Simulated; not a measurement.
Functionals compared on the (101) surface of TiAl3 in its 1x1 cell (cut with top plane Al, bottom plane Al), outermost plane spacing 0.88 Å in the ideal cut (one of several cuts of this face), with 1 Al a cell over the bulk's ratio, in the program (plane waves, PAW). The structure was relaxed with PBE; the other rows are single points on it. Cutoff 420 eV (500 eV for r2SCAN).

Set-up: 13 atoms, Al10Ti3, 10.5 Å thick at the start; mesh 11x8x1; 0.1 eV smearing; dipole correction on; all atoms relaxed; held to the part of the start's symmetry that mesh and held atoms allow; no spin, no spin-orbit, no U. These notes are the PBE run's.

```json
[
 {"functional": "PBE", "work function of the top face (eV)": "4.00", "rough cost of the single point": "–"},
 {"functional": "LDA", "work function of the top face (eV)": "4.15", "rough cost of the single point": "very roughly 100 core-seconds"},
 {"functional": "PBEsol", "work function of the top face (eV)": "4.04", "rough cost of the single point": "roughly 100 core-seconds"},
 {"functional": "RPBE", "work function of the top face (eV)": "?", "rough cost of the single point": "very roughly 110 core-seconds"},
 {"functional": "r2SCAN", "work function of the top face (eV)": "4.04", "rough cost of the single point": "roughly 3 core-minutes"}
]
```

Question: What belongs in the gaps?

Answer: 
- RPBE, work function of the top face (eV): 3.93

The program is a first-principles code.
